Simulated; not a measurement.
# TlBr: uniaxial strain ε_zz = −1.00 %

Take TlBr in the CsCl type structure (space group Pm-3m, No. 221; a = 3.840 Å) as the base. Axes: x, y, z lie along the cube axes.

The change: the cell is compressed by 1.00 % along z with no lateral relaxation; the atoms relax in the strained cell.

The values are results of LDA (plane waves to 420 eV, PAW, no SOC), not measurements. Γ-centred 9×9×9 mesh, Fermi–Dirac width 0.05 eV.

| quantity | base | changed | shift |
|---|---|---|---|
| volume per atom | 28.30 Å³ | 28.02 Å³ | -0.28 Å³ |
| space group | Pm-3m (No. 221) | P4/mmm (No. 123) | – |
| shortest interatomic distance | 3.325 Å | 3.314 Å | -0.011 Å |
| energy relative to the base (free energy F) | 0 meV/atom | +0.4 meV/atom | +0.4 meV/atom |
| band gap | 1.37 eV | 1.28 eV | -0.084 eV |
| gap character | – | indirect, X → Z | – |
| electron mass | 0.12 mₑ along k, 0.19 mₑ across (at X) | 0.11 mₑ along k, 0.18 mₑ across (at Z) | – |
| hole mass | 0.16 mₑ along k, 0.39 mₑ across (at X) | 0.37 mₑ along x, 0.15 mₑ along y, 0.40 mₑ along z (at X) | – |
| valley order (the lowest conduction-band minima on the path, energy above the VBM, named in the base's zone) | X along ⟨100⟩ 1.37 eV; R along ⟨111⟩ 1.49 eV | X along [001] 1.28 eV; X along [010] 1.35 eV; R along [111] 1.38 eV | – |
| stress (xx, yy, zz, yz, xz, xy; compression positive) | – | (0.25, 0.25, 0.51, 0.00, 0.00, 0.00) GPa | – |

Cost of the whole job for the changed cell (relaxation, final SCF and bands): about 13 core-seconds (a rough figure).

Spin-orbit coupling, missing from the scalar runs, can matter with Tl. Masses are band curvatures over ±0.01 Å⁻¹ around the edge. Along k means along the line from Γ to the band edge. No phonon test of stability was made. Labels are those of the standard path for the cell's own space group.

The program is a code for electronic structure.
